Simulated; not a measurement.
Consider WC (space group P-6m2, No. 187; relaxed with 0.1 eV smearing).

```
CELL_PARAMETERS angstrom
      2.92246     0.00000     0.00000
     -1.46123     2.53092     0.00000
      0.00000     0.00000     2.84619
ATOMIC_POSITIONS crystal
  W  0.00000 0.00000 0.00000
  C  0.33333 0.66667 0.50000
```

Cartesian axes are those of the cell as printed.

Level of theory: PBE, PAW, 420 eV (spin-orbit coupling left out).

Strains are applied to the cell and any free atomic positions relax.

One change was made to it. Results:

| quantity | base | after |
|---|---|---|
| pressure (mean of the normal stresses, compression positive) | 0.0 GPa | 0.2 GPa |
| energy relative to the base (free energy F) | 0 meV/atom | +5.1 meV/atom |
| shortest interatomic distance | 4.171 bohr | 4.131 bohr |

Task: Which of these changes matches the shifts?
(A) tensor shear ε_xz = +0.29 %
(B) tensor shear ε_xz = +2.00 %
(C) tensor shear ε_xz = +1.14 %
(D) tensor shear ε_xz = +0.57 %
(E) tensor shear ε_xz = +0.86 %

Result: C, tensor shear ε_xz = +1.14 %. For comparison, the energy relative to the base in the other runs: tensor shear ε_xz = +0.29 % gives +0.3 meV/atom; tensor shear ε_xz = +0.86 % gives +2.9 meV/atom; tensor shear ε_xz = +0.57 % gives +1.3 meV/atom; tensor shear ε_xz = +2.00 % gives +16 meV/atom.

Stability against distortions was not tested. All final runs are without spin polarisation.
